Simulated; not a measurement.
Consider a (0001) superlattice of 2 layers of GaP and 4 of GaAs (both in the wurtzite type), in-plane lattice that of GaP; the cell holds Ga6P2As4 (GaP and GaAs held in this type, which need not be the stable form).

Calculation: PBE (plane waves to 420 eV, PAW). Scalar-relativistic, without spin–orbit coupling; PBE gaps are too small against experiment. Its k-point mesh 9×9×2, Fermi–Dirac width 0.01 eV.

Q: Predict its period and gap.

A: The period is 19.95 Å, the in-plane lattice vector is 3.882 Å and the strain of bulk GaAs held on this lattice, in plane and along the normal is -4.15 %, then +1.58 %. The PBE gap of the superlattice over the mesh and listed points off it is 0.59 eV.
